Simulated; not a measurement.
Take GaN in the zinc blende structure (space group F-43m, No. 216; a = 4.4979 Å) as the base. Axes: x, y, z lie along the cube axes.

Structures relaxed with the program, r2SCAN, PAW, cutoff 500 eV, no SOC.

Base:

Simulated powder pattern, Co Kα, λ = 1.79026 Å (kinematic, ideal powder, no thermal factors, no anomalous dispersion; the 8 strongest lines at most, above 2 %, up to 2θ = 90°):

| 2θ (°) | I/Imax (%) | hkl |
|---|---|---|
| 40.33 | 100 | (111) |
| 46.91 | 32 | (200) |
| 68.51 | 41 | (220) |
| 82.61 | 38 | (311) |
| 87.16 | 8.3 | (222) |

Now apply this change: tensile biaxial strain of 1.25 % in the plane normal to [111], as in epitaxy on a mismatched substrate; the out-of-plane cell vector and the atoms relax.

After the change:

Simulated powder pattern, Co Kα, λ = 1.79026 Å (kinematic, ideal powder, no thermal factors, no anomalous dispersion; the 8 strongest lines at most, above 2 %, up to 2θ = 90°):

```json
[
 {"2θ (°)": "39.89", "d (Å)": "2.624", "I/Imax (%)": "100", "hkl": "(1 -1 1)"},
 {"2θ (°)": "40.55", "d (Å)": "2.583", "I/Imax (%)": "32", "hkl": "(111)"},
 {"2θ (°)": "46.59", "d (Å)": "2.263", "I/Imax (%)": "43", "hkl": "(200)"},
 {"2θ (°)": "67.55", "d (Å)": "1.610", "I/Imax (%)": "27", "hkl": "(2 -2 0)"},
 {"2θ (°)": "68.47", "d (Å)": "1.591", "I/Imax (%)": "26", "hkl": "(202)"},
 {"2θ (°)": "81.42", "d (Å)": "1.372", "I/Imax (%)": "13", "hkl": "(1 -3 1)"},
 {"2θ (°)": "81.85", "d (Å)": "1.366", "I/Imax (%)": "25", "hkl": "(3 -1 1)"},
 {"2θ (°)": "82.71", "d (Å)": "1.355", "I/Imax (%)": "12", "hkl": "(311)"}
]
```

The indices refer to the base's conventional cell; one index is shown for lines that coincide. The space group is now R3m (No. 160).

Stability against distortions was not tested. This is not the structure that GaN has at room temperature and ambient pressure.
